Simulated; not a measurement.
```
SrTiO3
1.0
    5.59318     0.00000     0.00000
    2.79659     4.84383     0.00000
    2.79659    -1.61461     2.26629
Sr Ti O
1 1 3
Direct
  0.00000   0.00000   0.00000
  0.00000   0.50000   0.50000
  0.00000   0.50000   0.00000
  0.50000   0.50000   0.00000
  0.50000   0.00000   0.00000
```

No spin polarisation.

The values are results of PBE (PAW, without spin-orbit coupling), not measurements. Settings: 8×8×8 k-points, 0.05 eV Fermi–Dirac smearing.

What is the computed smallest direct gap?

2.15 eV.

What pressure (mean of the normal stresses, compression positive) does the calculation give?

-1.10 GPa.

What is the computed gap character?

Indirect, T → Γ.

What is the computed band gap?

1.81 eV.

The cells carry an imposed strain or load. Whether these cells are dynamically stable was not tested. All final runs are without spin polarisation. The cell was made from SrTiO3 in the cubic perovskite structure (space group Pm-3m, No. 221) by this change: biaxial strain +0.47 %, plane normal [111], relaxed out of plane. Many cubic perovskites are stable only at high temperature; tilts and polar distortions were not tested.
